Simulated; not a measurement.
Input:

End structure of a constructed model of the (111)B surface of zinc-blende CdTe, Te-terminated, 2x2 Si adatom at H3 (bottom of the slab: 2 H on 4 bottom sites):

```yaml
crystal:
  lattice:
    - [9.36209, 0.00000, 0.00000]
    - [-4.68105, 8.10781, 0.00000]
    - [0.00000, 0.00000, 31.50000]
  atoms:
    - { symbol: Cd, position: [0.34680, 0.15320, 0.30328] }
    - { symbol: Cd, position: [0.83021, 0.16963, 0.34010] }
    - { symbol: Cd, position: [0.33037, 0.66979, 0.34010] }
    - { symbol: Cd, position: [0.84682, 0.65318, 0.30322] }
    - { symbol: Te, position: [0.17545, 0.32455, 0.34722] }
    - { symbol: Te, position: [0.66030, 0.33973, 0.34784] }
    - { symbol: Te, position: [0.16027, 0.83970, 0.34784] }
    - { symbol: Te, position: [0.67552, 0.82448, 0.34716] }
    - { symbol: Cd, position: [0.16667, 0.33333, 0.43870] }
    - { symbol: Cd, position: [0.66667, 0.33333, 0.43870] }
    - { symbol: Cd, position: [0.16667, 0.83333, 0.43870] }
    - { symbol: Cd, position: [0.66667, 0.83333, 0.43870] }
    - { symbol: Te, position: [0.00000, 0.00000, 0.46903] }
    - { symbol: Te, position: [0.50000, 0.00000, 0.46903] }
    - { symbol: Te, position: [0.00000, 0.50000, 0.46903] }
    - { symbol: Te, position: [0.50000, 0.50000, 0.46903] }
    - { symbol: Cd, position: [0.99642, 0.99855, 0.55984] }
    - { symbol: Cd, position: [0.50172, 0.99828, 0.56008] }
    - { symbol: Cd, position: [0.00001, 0.49999, 0.56038] }
    - { symbol: Cd, position: [0.50145, 0.50358, 0.55984] }
    - { symbol: Te, position: [0.33322, 0.16678, 0.58857] }
    - { symbol: Te, position: [0.83344, 0.16706, 0.59084] }
    - { symbol: Te, position: [0.33294, 0.66656, 0.59084] }
    - { symbol: Te, position: [0.83336, 0.66664, 0.59067] }
    - { symbol: Cd, position: [0.33312, 0.16688, 0.67907] }
    - { symbol: Cd, position: [0.82213, 0.14460, 0.68150] }
    - { symbol: Cd, position: [0.35540, 0.67787, 0.68150] }
    - { symbol: Cd, position: [0.82220, 0.67780, 0.68128] }
    - { symbol: Te, position: [0.16139, 0.33861, 0.71671] }
    - { symbol: Te, position: [0.67688, 0.33866, 0.71663] }
    - { symbol: Te, position: [0.16134, 0.82312, 0.71663] }
    - { symbol: Te, position: [0.66672, 0.83328, 0.72102] }
    - { symbol: H, position: [0.33220, 0.16780, 0.24952] }
    - { symbol: H, position: [0.83247, 0.66753, 0.24945] }
    - { symbol: Si, position: [0.99981, 0.50019, 0.73772] }
```

Slab: 35 atoms, 15.1 Å thick at the start with caps and adatoms; k 3x3x1, smearing 0.025 eV, dipole-corrected; 8 atoms held, the rest relaxed; start symmetry kept, larger cells not searched; no spin, no spin-orbit, no U. In PBE it lies 0.02 eV a 1x1 cell over the lowest computed structure of the same composition (2x2 Si adatom at T4).

**Question.** Estimate the highest filled level below the top vacuum level that PBE returns for this input.

**Answer.** 5.15 eV

**Question.** Predict the gap of the slab on its k-mesh from PBE.

**Answer.** 0.76 eV
